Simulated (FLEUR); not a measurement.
A self-consistent single point of Si2W (I4/mmm, 3 atoms in the cell) with FLEUR.

Method: PBEsol, all-electron FLAPW (FLEUR), scalar-relativistic valence.

```
Si2W
1.0
   -1.57297     1.57297     3.81755
    1.57297    -1.57297     3.81755
    1.57297     1.57297    -3.81755
Si W
2 1
Direct
  0.33499   0.33499   0.00000
  0.66501   0.66501   0.00000
  0.00000   0.00000   0.00000
```

Reference input (self-consistent single point, DFT, PBE, all-electron FLAPW (FLEUR), scalar-relativistic valence): Kmax = 3.5 1/bohr; GmaxXC = 10.5 1/bohr; xcFunctional = pbe; jspins = 1; l_soc = F; mode = hist; fermiSmearingEnergy = 0.00183747 Htr; mesh (inpgen div1-3) = 15 15 15; inpgen gamma flag = false; Gmax = 10.5 1/bohr; numbands = 0; maxIterBroyd = 25. This run's input differs from it in these lines:

```diff
@@ -15,2 +15,3 @@
 &comp jspins=1 /
+&exco xctyp='PBEs' /
 &kpt div1=15 div2=15 div3=15 /
@@ -27,3 +28,3 @@
       <coreElectrons ctail="T" frcor="F" kcrel="0" coretail_lmax="0"/>
-      <xcFunctional name="pbe" relativisticCorrections="F"/>
+      <xcFunctional name="PBEs" relativisticCorrections="F"/>
       <magnetism jspins="1"/>
```

The program printed (abridged):

```
 Iteration:     1   Distance:      10.66327360 me/bohr^3
 Iteration:     2   Distance:       9.89569102 me/bohr^3
 Iteration:     3   Distance:       4.52706761 me/bohr^3
 Iteration:     4   Distance:       1.04435781 me/bohr^3
 Iteration:     5   Distance:       0.89055241 me/bohr^3
   [... 6 lines left out ...]
 Iteration:    12   Distance:       0.00102261 me/bohr^3
 Iteration:    13   Distance:       0.00054909 me/bohr^3
 Iteration:    14   Distance:       0.00005619 me/bohr^3
 Iteration:    15   Distance:       0.00000176 me/bohr^3
 Reset of history
 Run finished successfully
 Stop message:
   Structural relaxation: new displacements generated

[file out, last iteration]
             iter=     16
[...]
          total density-effective poten   -2.8979906820E+04
          total charge density-energy d   -3.6159828978E+02
 Updated energy parameters for spin:           1
[...]
 fermi energy and band-weighting factors:
    0.825334    0.884818

[...]
FERMIE:
          first approx. to ef    (T=0)  :   0.552359 htr   (energy of the highest occ. eigenvalue)
          number of occ. states  (T=0)  :       3163
          first approx. to seigv (T=0)  :  -4.397914 htr
          sum of weights of occ. states :  11.000296
          sum of semicore charge        :   0.000000 e
FERHIS:  Fermi-Energy by histogram:
          bandgap                     :   0.000025 htr
   [... lines left out ...]
          charge neutrality (T=0)     :   0.000593    (zero if the highest occ. eigenvalue is "entirely" occupied)
     EF_NEWTON:  Adjust Fermi-Energy by Newton-Method.
 Direct bandgap for spin            1 :    1.3946163510349940E-002  Htr
 ---->    free energy=                    -16740.4717530471 htr
   [... lines left out ...]
      extrapolation for T->0
 ---->    total electron energy=          -16740.4717179232 htr
 ***** TOTAL FORCES ON ATOMS *****
 TOTAL FORCE FOR ATOM TYPE=  1  X=  0.000   Y=  0.000   Z=  4.833
                       FX_TOT= 0.000000 FY_TOT= 0.000000 FZ_TOT=-0.005032
 TOTAL FORCE FOR ATOM TYPE=  2  X=  0.000   Y=  0.000   Z=  0.000
                       FX_TOT= 0.000000 FY_TOT= 0.000000 FZ_TOT= 0.000000
```

The run converged in 15 iterations. FLEUR gives forces in its relaxation mode, with a further iteration, so its stop message speaks of a relaxation. 

The starting cell comes from a database of computed structures (which also holds hypothetical and non-ambient phases and stackings), without a prior relaxation at this level. Its lattice was rescaled by a random factor within 2.5 % of one. Spin-orbit coupling is off. Spin polarisation is off. Values depend on the basis (sphere radii, cutoffs, local orbitals), which need not be converged. The log's line on a gap gives a spacing of levels on this mesh, which the program prints for metals too.

Cost on one core of a shared machine: roughly 3 min.
